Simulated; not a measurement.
Band offset of MgSe/NaCl (001) on MgSe by the potential line-up, from a (001) superlattice of 6 layers of MgSe and 6 of NaCl (both in the rock salt type), in-plane lattice that of MgSe; the cell holds Mg6Se6Na6Cl6. Offsets are the edge of NaCl less that of MgSe.

Levels used, each named beside its values: PBE (plane waves to 420 eV, PAW); r2SCAN (plane waves to 500 eV, PAW); HSE06 (plane waves to 420 eV, PAW). Geometries and values that name no level are of the first. Spin–orbit coupling is left out; PBE gaps are too small against experiment. Its k-point mesh 6×6×1, Fermi–Dirac width 0.01 eV. HSE06 ran on meshes of its own (5×5×4); its edges and gaps are taken over the mesh and over extra points off it, mostly where PBE has its edges.

```
quantity (eV)                                         MgSe    NaCl
---------------------------------------------------  -----  ------
valence edge over the bulk's mean potential (HSE06)  2.029  -1.849
conduction edge over the same (HSE06)                4.648   4.695
```

In the superlattice the mean electrostatic potential energy in NaCl lies +0.761 eV against that in MgSe (PBE).

Q: Work out the offsets and the type of alignment.

A: Valence: -1.849 − (2.029) + (+0.761) = -3.12 eV. Conduction: 4.695 − (4.648) + (+0.761) = +0.81 eV. The junction is type I (straddling).
